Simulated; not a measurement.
A self-consistent single point of InCuS₂ (I-42d, 8 atoms in the cell) with the unnamed code.

Level of theory: PBE (plane waves, PAW; the unnamed code).

```
InCuS2
1.0
   -2.77704     2.77704     5.59702
    2.77704    -2.77704     5.59702
    2.77704     2.77704    -5.59702
In Cu S
2 2 4
Cartesian
  0.00000   0.00000   5.59702
  2.77704   0.00000   2.79851
  0.00000   2.77704   2.79851
  0.00000   0.00000   0.00000
  1.54848   1.38852   6.99627
  4.16556   1.22856  -1.39925
  1.22856   1.38852   1.39926
 -1.38852   1.54848   4.19776
```

Reference input (self-consistent single point, DFT, PBE, plane waves, default PAW files): kpoints.mp_grid.grid = 8 8 8; kpoints.mp_grid.shift = 0.5 0.5 0.5; hamiltonian.xc = pbe; hamiltonian.pseudopotentials = {kind: paw} (the program's default PAW files); scf.occupations.method = cold; scf.occupations.width = 0.0037 Ry. This run's input differs from it in these lines:

Unnamed-code input:
```diff
@@ -15,3 +15,3 @@
 kpoints:
-  mp_grid: { grid: [8, 8, 8], shift: [0.5, 0.5, 0.5] }
+  mp_grid: { grid: [5, 5, 5], shift: [0.5, 0.5, 0.5] }
 hamiltonian:
```

Log, with long lists cut:

```
SCF iter   1: F=—  HF=-28058.224395 eV  |F-HF|=—  |Δ(HF+E_count)|=         —  Δρ=8.44e-4  dr2=8.62e-4  ethr=1.77e-3  ⟨swp⟩=7.4  Hψ=3773  notcnv=0  defer=8
all-band conjugate gradients solve this SCF's bands
preconditioner: auto → Resta (q_TF=auto, 2.438 Å⁻¹)
SCF iter   2: F=—  HF=-28058.225772 eV  |F-HF|=—  |Δ(HF+E_count)|=   1.38e-3  S|Δr|=    0.00e0  Δρ=8.86e-4  dr2=7.54e-4  ethr=9.79e-7  ⟨swp⟩=3.0  Hψ=1997  notcnv=0  defer=23
SCF iter   3: F=—  HF=-28058.225710 eV  |F-HF|=—  |Δ(HF+E_count)|=   6.17e-5  S|Δr|=    0.00e0  Δρ=3.21e-4  dr2=1.23e-4  ethr=8.57e-7  ⟨swp⟩=2.0  Hψ=1197  notcnv=0  defer=23
SCF iter   4: F=—  HF=-28058.225814 eV  |F-HF|=—  |Δ(HF+E_count)|=   1.04e-4  S|Δr|=    0.00e0  Δρ=8.86e-5  dr2=7.03e-6  ethr=1.39e-7  ⟨swp⟩=2.0  Hψ=1269  notcnv=0  defer=23
SCF iter   5: F=—  HF=-28058.225769 eV  |F-HF|=—  |Δ(HF+E_count)|=   4.51e-5  S|Δr|=    0.00e0  Δρ=2.82e-5  dr2=1.02e-6  ethr=7.99e-9  ⟨swp⟩=2.0  Hψ=1361  notcnv=0  defer=23
SCF iter   6: F=-28058.225770 eV  HF=-28058.225770 eV  |F-HF|=5.64e-8  |Δ(HF+E_count)|=   1.41e-6  S|Δr|=    0.00e0  Δρ=5.99e-6  dr2=6.04e-8  ethr=1.14e-10  ⟨swp⟩=8.3  Hψ=4361  notcnv=0
SCF 1 converged in 6 iterations: F = -28058.225770 eV  dr2 = 6.04e-8
Stability not checked (fill_not_monotonic)
Free energy (F): -28058.225770 eV
Internal energy: -28058.225770 eV  (E = F + TS)
E sigma→0 (E₀):  -28058.225770 eV
Fermi energy:    8.063543 eV
--- Forces (eV/Å), atoms counted from 1 ---
  atom   1  In     0.00000000     0.00000000     0.00000000
  atom   2  In     0.00000000    -0.00000000     0.00000000
  atom   3  Cu     0.00000000     0.00000000    -0.00000000
  atom   4  Cu     0.00000000    -0.00000000    -0.00000000
  atom   5  S      0.07987510     0.00000000     0.00000000
   [... lines left out ...]
  atom   8  S      0.00000000     0.07987510     0.00000000
--- Stress (GPa, compression-positive) ---
        0.874425      -0.000000       0.000000
       -0.000000       0.874425      -0.000000
        0.000000      -0.000000       0.807780
  P = ⅓ Tr σ = 0.8522 GPa (8.522 kbar)
  The stress holds the Pulay correction. Without it, at fixed plane waves, as pw.x and ABINIT print it: P = 0.8084 GPa
```

The run converged in 6 iterations. Against the reference run the free energy stays essentially unchanged (within 1 meV/atom), the pressure stays at 0.85 GPa, the largest force stays at 0.080 eV/Å and the gap on the mesh goes from 0.312 to 0.521 eV.

The starting cell comes from a database of computed structures (which also holds hypothetical and non-ambient phases and stackings), without a prior relaxation at this level. Its lattice was rescaled by a random factor within 2.5 % of one. The unnamed code's pressure includes its estimate of the finite-basis (Pulay) stress. Another mesh or the band path of this cell gives a smaller gap, so this value is not converged in the mesh.
